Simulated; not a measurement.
Step 3 of the relaxation of H on the Se site in monolayer 1H WSe2, charge 0: positions (Å) and forces (eV/Å). Computed with PBE, PAW (plane waves to 420 eV). 3×3×1 Γ-centred k-points, spin-polarised from a moment of 1 μB. The relaxation began from host sites, with small random moves.

```
48
Lattice="13.2809 0.0000 0.0000 -6.6404 11.5016 0.0000 0.0000 0.0000 20.0000" Properties=species:S:1:pos:R:3:forces:R:3 pbc="T T T"
W     -0.0032     1.8762     9.9963    0.0030    0.0252   -0.0722
H      1.7486     0.9384    11.2635    0.1505   -0.1174   -1.1432
Se     1.6563     0.9803     8.3293   -0.0343   -0.0406   -0.2427
W     -1.6598     4.7942    10.0027    0.0057   -0.0399    0.0494
Se     0.0060     3.8024    11.6772    0.0542   -0.1452    0.0316
Se    -0.0047     3.8180     8.3290   -0.0075   -0.0278    0.0243
W     -3.3181     7.6803    10.0090   -0.0480    0.0233    0.0192
Se    -1.6587     6.7139    11.6820    0.0274   -0.0049    0.0227
Se    -1.6639     6.7127     8.3249   -0.0091    0.0094    0.0118
W     -4.9483    10.6412    10.0411    0.0678    0.2880   -0.0948
Se    -3.3162     9.6258    11.6835    0.0018    0.0270    0.1592
Se    -3.3486     9.6037     8.3325   -0.0843    0.0833    0.1503
W      3.3031     1.8379    10.0263   -0.1083   -0.1616    0.0056
Se     4.9733     0.9492    11.7026   -0.0826   -0.0453    0.0724
Se     4.9661     0.9781     8.3218   -0.0412    0.0521    0.0467
W      1.6558     4.7727    10.0035   -0.0125   -0.0626    0.0981
Se     3.3108     3.7959    11.6714   -0.0454   -0.1077    0.0513
Se     3.3221     3.7990     8.3440   -0.0076   -0.0478    0.0629
W     -0.0013     7.6690    10.0017   -0.0064   -0.0113    0.0151
Se     1.6588     6.7043    11.6775    0.0097   -0.0369   -0.0110
Se     1.6618     6.7010     8.3297    0.0088   -0.0385    0.0094
W     -1.6675    10.5650     9.9979   -0.0192   -0.0076    0.0191
Se    -0.0015     9.5912    11.6742   -0.0063   -0.0039   -0.0132
Se    -0.0005     9.5868     8.3234   -0.0141    0.0236    0.0083
W      6.6367     1.9178    10.0040   -0.0491   -0.0205    0.0744
Se     8.3019     0.9572    11.6788    0.0128   -0.0064    0.0185
Se     8.3035     0.9623     8.3245    0.0027    0.0206    0.0288
W      4.9831     4.7925    10.0022    0.0055   -0.0684    0.0931
Se     6.6430     3.8364    11.6807   -0.0169   -0.0018    0.0121
Se     6.6416     3.8364     8.3245   -0.0219   -0.0038    0.0184
W      3.3236     7.6664    10.0052    0.0145   -0.0203    0.0034
Se     4.9824     6.7101    11.6835   -0.0234    0.0092    0.0264
Se     4.9844     6.7105     8.3263    0.0183    0.0206    0.0100
W      1.6634    10.5472     9.9996    0.0164   -0.0145    0.0251
Se     3.3302     9.5877    11.6765    0.0140    0.0140   -0.0087
Se     3.3351     9.5861     8.3310    0.0261    0.0205    0.0141
W      9.9715     1.9088    10.0079    0.0117    0.0453    0.0287
Se    11.6478     0.9455    11.7031    0.0899    0.0444    0.0325
Se    11.6262     0.9644     8.3178    0.0181    0.0009    0.0141
W      8.3043     4.7901    10.0035    0.0019    0.0196    0.0024
Se     9.9646     3.8325    11.6814    0.0054   -0.0081    0.0018
Se     9.9654     3.8306     8.3266    0.0073   -0.0124    0.0295
W      6.6462     7.6743    10.0097    0.0415    0.0123    0.0047
Se     8.3044     6.7087    11.6831    0.0080    0.0245    0.0115
Se     8.3028     6.7133     8.3295    0.0064    0.0407    0.0497
W      5.0056    10.5581    10.0077   -0.0513    0.0837   -0.0195
Se     6.6766     9.6187    11.6795   -0.0273    0.0900    0.1079
Se     6.6830     9.6033     8.3423    0.0875    0.0773    0.1412
```

The cell's energy here lies 0.30 eV above the relaxed end, reached after 16 steps.
